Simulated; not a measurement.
The parent structure is W in the bcc (W type) structure (space group Im-3m, No. 229; a = 3.184 Å; relaxed with 0.1 eV smearing). Axes: x, y, z lie along the cube axes.

(Cell as relaxed with PBE.)

Levels (PAW): PBE (420 eV, without spin-orbit coupling); r2SCAN (500 eV, without spin-orbit coupling).

Each level relaxes its own structure.

```tsv
base	PBE	r2SCAN
volume per atom	16.14 Å³	15.91 Å³
lattice parameter a	3.184 Å	3.169 Å
band gap	zero	zero
```

Perturbation: biaxial strain +0.94 %, plane normal [001], relaxed out of plane (Cartesian); in-plane vectors clamped, the third vector and the atoms free.

| quantity | PBE | r2SCAN |
|---|---|---|
| shortest interatomic distance | 2.768 Å | 2.755 Å |
| out-of-plane strain | -0.71 % | -0.68 % |

PBE's shortest interatomic distance lies 0.013 Å above r2SCAN's (0.5 %); PBE's out-of-plane strain lies 0.03 % below r2SCAN's. Neither level is exact; r2SCAN is the comparison here, not a measurement.

Whether these cells are dynamically stable was not tested. The final runs are not spin-polarised.
